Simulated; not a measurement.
Take Be in the hcp (Mg type) structure (space group P6_3/mmc, No. 194; a = 2.263 Å, c = 3.563 Å) as the base.

The other end (x = 1) is Li in the hcp (Mg type) structure (space group P6_3/mmc, No. 194; a model cell): 20.98 Å³/atom, gap zero; this end may not be an ambient phase.

Method: r2SCAN, no SOC, earlier PAW set.

For the base:

* **Volume per atom**: 7.90 Å³

Modification: Li replaces 25.0 % of the Be, ordered in a cell of 8 atoms (starting symmetry P2_1/m) and fully relaxed.

Starting cell:

```yaml
crystal:
  lattice:
    - [-2.54001, 0.00000, 0.00000]
    - [0.00000, -4.39943, 3.99903]
    - [0.00000, 4.39943, 3.99903]
  atoms:
    - { symbol: Be, position: [0.00000, 0.20833, 0.54167] }
    - { symbol: Be, position: [0.50000, 0.95833, 0.79167] }
    - { symbol: Be, position: [0.00000, 0.70833, 0.04167] }
    - { symbol: Li, position: [0.50000, 0.45833, 0.29167] }
    - { symbol: Be, position: [0.50000, 0.04167, 0.20833] }
    - { symbol: Li, position: [0.00000, 0.79167, 0.45833] }
    - { symbol: Be, position: [0.50000, 0.54167, 0.70833] }
    - { symbol: Be, position: [0.00000, 0.29167, 0.95833] }
```

Problem. Predict the new mixing energy and volume per atom.

Solution. The mixing energy is +0.14 eV/atom (to 0.01 eV only: unlike meshes or grids); the volume per atom increases by 1.32 Å³ (7.90 Å³ → 9.22 Å³).

These are small ordered cells, not random alloys; other orderings at the same x differ. Stability against distortions was not tested. This is not the structure that Li has at room temperature and ambient pressure.
